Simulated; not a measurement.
System: Zn vacancy in ZnF2 (P4_2/mnm) (charge state -2). The step: a nearby Zn atom hops onto the vacant site; the atom moves 3.01 Å along (0.00, 0.00, -0.95) of the unit cell; the moving atom starts with neighbours 2 F at 1.96, 2 F at 2.11, 2 F at 2.13 Å and ends with 2 F at 1.96, 2 F at 2.11, 2 F at 2.13 Å. A PBE band (plane-wave PAW, the Γ point alone, 72 host sites, 27 SCF runs with any check of the saddle's order, static, no finite-size correction) gives a forward barrier of 0.89 eV. The saddle point's order was not checked, and it lies on a symmetry element of the cell, where a band can be held. The charge state is imposed; whether it is stable for some Fermi level was not computed. Forms of the defect that were not tried may lie lower.

Single points at the band's start and saddle point can refine it. Rough cost of one point, in units of the band's mean SCF on the same machine:

```tsv
Level	Cost of one point
PBE, a 2×2×2 k-point mesh shifted by half a step	about 9
HSE06, Γ point alone	about 10
```

Problem. Which of these move the barrier by more than 0.1 eV, and how far does each move it?

Solution. Not one does. PBE, a 2×2×2 k-point mesh shifted by half a step: 0.00 eV; HSE06, Γ point alone: +0.02 eV. Each functional is compared with PBE at the same k-points.

The program is a quantum-chemistry and plane-wave code.
